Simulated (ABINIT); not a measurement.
Worked example: self-consistent single point of Y2Al3Si2 (C2/m, 7 atoms in the cell) in ABINIT

Method: LDA (PW92), norm-conserving pseudopotentials (PseudoDojo nc-sr-04 LDA standard) (plane waves; ABINIT).

This input was run:

```
# Y2Al3Si2, PseudoDojo nc-sr-04 LDA standard
pp_dirpath "./"
pseudos "Y.upf, Al.upf, Si.upf"
acell 3*1.0
rprim
         9.5679857252   -3.8062561246    0.0000000000
         9.5679857252    3.8062561246    0.0000000000
        -2.4073769122   -0.0000000000   12.2133982092
natom 7
ntypat 3
znucl 39 13 14
typat 1 1 2 2 2 3 3
xcart
         2.9831396665   -0.0000000000    4.3810444287
         5.8692513335   -0.0000000000    2.0820075713
         5.9258564098   -0.0000000000    5.6108985938
         2.9265345901   -0.0000000000    0.8521534062
         0.0000000000    0.0000000000    0.0000000000
         8.7393241744   -0.0000000000    2.3169395115
         0.1130668256   -0.0000000000    4.1461124885
      Angstrom
ecut 72 Ry
ixc 7
occopt 7
tsmear 0.05 eV
nband 27
kptopt 1
ngkpt 6 6 4
nshiftk 1
shiftk 0 0 0
nstep 100
toldfe 1.0e-09
prtwf 0
prtden 0
enunit 1
```

Output (repeated stretches shortened):

```
 Symmetries : space group C2/m (# 12); Bravais mC (1-face-center monocl.)

 -outvars: echo values of preprocessed input variables --------
            acell      1.0000000000E+00  1.0000000000E+00  1.0000000000E+00 Bohr
             ecut      3.60000000E+01 Hartree
           enunit           1
              ixc           7
         kptrlatt        6    0    0      0    6    0      0    0    4
          kptrlen      4.56750735E+01
            natom           7
            nband          27
            ngfft          60      60      72
             nkpt          47
            nstep         100
             nsym           4
           ntypat           3
           occopt           7
            rprim      9.5679857252E+00 -3.8062561246E+00  0.0000000000E+00
                       9.5679857252E+00  3.8062561246E+00  0.0000000000E+00
                      -2.4073769122E+00 -0.0000000000E+00  1.2213398209E+01
          spgroup          12
           toldfe      1.00000000E-09 Hartree
           tsmear      1.83746627E-03 Hartree
            typat      1  1  2  2  2  3  3
             xred      3.7987000166E-01  3.7987000166E-01  6.7786000296E-01
                       6.2013000270E-01  6.2013000270E-01  3.2214000141E-01
                       6.9441000303E-01  6.9441000303E-01  8.6815000380E-01
                       3.0559000133E-01  3.0559000133E-01  1.3185000058E-01
                       2.1829853480E-09  2.1829853480E-09  2.1860756538E-09
                       9.0813000397E-01  9.0813000397E-01  3.5849000157E-01
                       9.1870000399E-02  9.1870000399E-02  6.4151000280E-01
            znucl       39.00000   13.00000   14.00000

== DATASET  1 ==================================================================

 Exchange-correlation functional for the present dataset will be:
  LDA: Perdew-Wang 92 LSD fit to Ceperley-Alder data - ixc=7
 Citation for XC functional:
  J.P.Perdew and Y.Wang, PRB 45, 13244 (1992)

 Real(R)+Recip(G) space primitive vectors, cartesian coordinates (Bohr,Bohr^-1):
 R(1)=  9.5679857 -3.8062561  0.0000000  G(1)=  0.0522576 -0.1313627  0.0103005
 R(2)=  9.5679857  3.8062561  0.0000000  G(2)=  0.0522576  0.1313627  0.0103005
 R(3)= -2.4073769  0.0000000 12.2133982  G(3)=  0.0000000  0.0000000  0.0818773
 Unit cell volume ucvol=  8.8958006E+02 bohr^3
 Angles (23,13,12)=  1.00351821E+02  1.00351821E+02  4.33864774E+01 degrees

 getcut: wavevector=  0.0000  0.0000  0.0000  ngfft=  60  60  72
         ecut(hartree)=     36.000   => boxcut(ratio)=   2.14160

12 -1012 2 -1 1724                            pspcod,pspxc,lmax,lloc,mmax
     nproj     2     2     2

12 -1012 2 -1 1854                            pspcod,pspxc,lmax,lloc,mmax
     nproj     2     2     2

12 -1012 2 -1 1510                            pspcod,pspxc,lmax,lloc,mmax
     nproj     2     2     2

   2.02985300E+03                                ecore*ucvol(ha*bohr**3)

_setup2: Arith. and geom. avg. npw (full set) are    9178.868    9178.860

--- !BeginCycle
solver: {iscf: 7, nstep: 100, nline: 4, wfoptalg: 0, }
tolerances: {toldfe: 1.00E-09, }
...

     iter   Etot(hartree)      deltaE(h)  residm     vres2
 ETOT  1  -97.389836756139    -9.739E+01 6.808E-02 4.355E+02
 ETOT  2  -97.483134183288    -9.330E-02 1.328E-02 8.220E+01
 ETOT  3  -97.488849272929    -5.715E-03 3.744E-03 1.230E+00
 ETOT  4  -97.488952673361    -1.034E-04 2.438E-03 1.511E-02
 ETOT  5  -97.488954311742    -1.638E-06 1.471E-03 1.468E-03
 ETOT  6  -97.488954398300    -8.656E-08 8.409E-04 1.762E-04
 ETOT  7  -97.488954406679    -8.379E-09 8.296E-04 6.146E-06
 ETOT  8  -97.488954407038    -3.591E-10 5.828E-04 2.337E-08
 ETOT  9  -97.488954407042    -3.297E-12 6.554E-04 4.809E-09

 At SCF step    9, etot is converged :
  for the second time, diff in etot=  3.297E-12 < toldfe=  1.000E-09

 Cartesian components of stress tensor (hartree/bohr^3)
  sigma(1 1)=  9.65306900E-05  sigma(3 2)=  0.00000000E+00
  sigma(2 2)=  1.16009590E-04  sigma(3 1)= -7.42600013E-06
  sigma(3 3)=  1.05339017E-04  sigma(2 1)=  0.00000000E+00

 ----iterations are completed or convergence reached----

 reduced coordinates (array xred) for    7 atoms
       0.379870001662      0.379870001662      0.677860002961
       0.620130002704      0.620130002704      0.322140001412
       0.694410003032      0.694410003032      0.868150003796
       0.305590001334      0.305590001334      0.131850000576
       0.000000002183      0.000000002183      0.000000002186
       0.908130003967      0.908130003967      0.358490001570
       0.091870000399      0.091870000399      0.641510002802
 cartesian forces (eV/Angstrom) at end:
    1      0.00626706078769    -0.00000000000000    -0.06939210674988
    2     -0.00626706078769    -0.00000000000000     0.06939210674988
    3     -0.01487124805331    -0.00000000000000    -0.06430009125511
    4      0.01487124805331    -0.00000000000000     0.06430009125511
    5     -0.00000000000000    -0.00000000000000    -0.00000000000000
    6     -0.04868022586571     0.00000000000000     0.09441434787583
    7      0.04868022586571    -0.00000000000000    -0.09441434787583
 frms,max,avg= 4.4179320E-02 9.4414348E-02   0.000E+00  0.000E+00  0.000E+00 e/A
 length scales=  1.000000000000  1.000000000000  1.000000000000 bohr
              =  0.529177208590  0.529177208590  0.529177208590 angstroms
 Fermi (or HOMO) energy (eV) =   8.16433   Average Vxc (eV)= -10.47797
 Eigenvalues (   eV  ) for nkpt=  47  k points:
 kpt#   1, nband= 27, wtk=  0.00694, kpt=  0.0000  0.0000  0.0000 (reduced coord)
 -33.76420  -33.74087  -13.98679  -13.97253  -13.85227  -13.84988  -13.82716  -13.82381
  -2.53126   -0.01573    1.12585    4.33958    4.62087    5.54137    5.77231    6.26713
   6.44014    6.76252    8.29884    8.30912    8.48757    8.67892    9.14332   10.12380
  10.26557   11.39992   12.08242
 prteigrs : prtvol=0 or 1, do not print more k-points.

--- !EnergyTerms
comment             : Components of total free energy in Hartree
kinetic             :  2.89679430818126E+01
hartree             :  1.66923141875464E+01
xc                  : -2.24428355076078E+01
Ewald energy        : -7.38094245786685E+01
psp_core            :  2.28181036084408E+00
local_psp           : -6.01835351789802E+01
non_local_psp       :  1.10049145160448E+01
internal            : -9.74888131190086E+01
'-kT*entropy'       : -1.41288033019405E-04
total_energy        : -9.74889544070416E+01
total_energy_eV     : -2.65280936048005E+03
band_energy         : -7.60506825702835E+00
...

-Cartesian components of stress tensor (GPa)         [Pressure= -3.1174E+00 GPa]
- sigma(1 1)=  2.84003047E+00  sigma(3 2)=  0.00000000E+00
- sigma(2 2)=  3.41311939E+00  sigma(3 1)= -2.18480430E-01
- sigma(3 3)=  3.09918036E+00  sigma(2 1)=  0.00000000E+00

 Calculation completed.
```

The run converged in 9 iterations.

The starting cell comes from a database of computed structures (which also holds hypothetical and non-ambient phases and stackings), without a prior relaxation at this level. Its lattice was rescaled by a random factor within 2.5 % of one. With a pressure of about -3 GPa the cell is away from its equilibrium volume at this level.

Cost on one core of a shared machine: roughly 10 min.
